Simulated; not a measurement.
## What strain tensor (xx, yy, zz, yz, xz, xy) = (+1.92, −0.53, −0.61, −0.69, +0.42, +1.27) % does to MgO

Start from MgO in the rock salt structure (space group Fm-3m, No. 225; a = 4.254 Å). Axes: x, y, z lie along the cube axes.

It is then changed as follows: the symmetric strain tensor [0.0192 0.0127 0.0042; 0.0127 -0.0053 -0.0069; 0.0042 -0.0069 -0.0061], atoms relaxed at fixed cell.

All numbers come from PBE, no SOC, earlier PAW set. Γ-centred 13×13×13 mesh, Fermi–Dirac width 0.05 eV.

```tsv
quantity	base	changed	shift
volume per atom	9.63 Å³	9.70 Å³	+0.07 Å³
space group	Fm-3m (No. 225)	P-1 (No. 2)	–
shortest interatomic distance	4.020 bohr	3.995 bohr	-0.0244 bohr
energy relative to the base (free energy F)	0 meV/atom	+6.0 meV/atom	+6.0 meV/atom
band gap	4.46 eV	4.26 eV	-0.20 eV
gap character	direct at Γ	direct at Γ	–
electron mass	0.34 mₑ (at Γ)	0.32 mₑ along x, 0.34 mₑ across (at Γ)	–
valence-band top at Γ (three highest levels, from the VBM)	0.00, 0.00, 0.00 eV	0.00, -0.15, -0.21 eV	–
stress (xx, yy, zz, yz, xz, xy; compression positive)	–	(-3.53, 0.40, 0.45, 1.95, -1.03, -3.41) GPa	–
```

Masses are band curvatures over ±0.01 Å⁻¹ around the edge. Stability against distortions was not tested. Labels are those of the standard path for the cell's own space group.
